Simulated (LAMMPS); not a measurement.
System: a symmetric tilt boundary about [1-10] in Cu (fcc), boundary plane (552) of one grain on (-5-52) of the other.

Model: classical force field (static), pair style eam/alloy, file CuTa.eam.alloy, run in LAMMPS.

Starting crystal:

Space group Fm-3m (No. 225); a = b = c = 3.6149 Å, α = β = γ = 90.00°

| atom | site | symmetry | x | y | z |
|---|---|---|---|---|---|
| Cu | 4a | m-3m | 0.0000 | 0.0000 | 0.0000 |

### Question
Predict the boundary energy (lowest found), the strongest segregation energy of Ta (against a site inside a grain; negative favours the boundary), the largest excess energy of an atom, the share of sites within 7 Å that bind Ta by over 0.05 eV.

### Answer
boundary energy (lowest found): 0.578 J/m²; strongest segregation energy of Ta (against a site inside a grain; negative favours the boundary): -0.22 eV; largest excess energy of an atom: 0.094 eV; share of sites within 7 Å that bind Ta by over 0.05 eV: 43 %.

Caution: the lowest energy was reached by 1 of 32 starts, so a lower structure may have been missed.
